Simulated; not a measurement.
Consider the strain energy of AlN, cell A over cell B. The value is E(A) − E(B), in meV per atom.

A: AlN (wurtzite, P6₃mc), 4 atoms in the cell, strained: lattice held at the given values, k-point mesh 10×10×6 on the run's own vectors.
```xyz
4
Lattice="3.2537 0.0000 0.0000 -1.6269 2.8178 0.0000 0.0000 0.0000 4.9166" Properties=species:S:1:pos:R:3 pbc="T T T"
Al     1.6269     0.9393     2.4298
Al     0.0000     1.8785     4.8882
N      1.6269     0.9393     4.3551
N      0.0000     1.8785     1.8968
```

B: AlN (wurtzite, P6₃mc), 4 atoms in the cell, essentially unstrained: lattice held at the given values, close to PBE's equilibrium, k-point mesh 11×11×6 on the run's own vectors.
```xyz
4
Lattice="3.1286 0.0000 0.0000 -1.5643 2.7094 0.0000 0.0000 0.0000 5.0170" Properties=species:S:1:pos:R:3 pbc="T T T"
Al     1.5643     0.9031     2.5049
Al     0.0000     1.8063     5.0134
N      1.5643     0.9031     4.4185
N      0.0000     1.8063     1.9100
```

Computed with an electronic-structure code (plane waves, PAW), its PAW set soft_1, cutoff 420 eV, 500 eV for r2SCAN. The structures are at rest with PBE, within the held lattices; other levels are single points on them. HSE06 runs on coarser k-point meshes, mended by the PBE difference between the two meshes. Neutral cells; Fermi-Dirac smearing of at most 0.05 eV in the solids, energies taken to zero width. The lattices are those relaxed with PBE or held as stated, so at other levels the solids can be strained, which adds to the spread. A dispersion term (D3(BJ), or D4 for r2SCAN) was computed beside these levels and is taken off wherever the name lacks it. Nuclei at rest; no vibrational terms.

Question: Predict the value from PBE.

Answer: 42 meV/atom for A less B, so AlN (wurtzite, P6₃mc) (B) lies lower.

Question: List the value at the remaining levels and say how far they part.

Answer: 
```
Functional  value (meV/atom)  less PBE
----------  ----------------  --------
r2SCAN                    63        21
HSE06                     64        22
```

The levels shown span 22 meV/atom, from PBE (42) to HSE06 (64).

The program is an electronic-structure code.
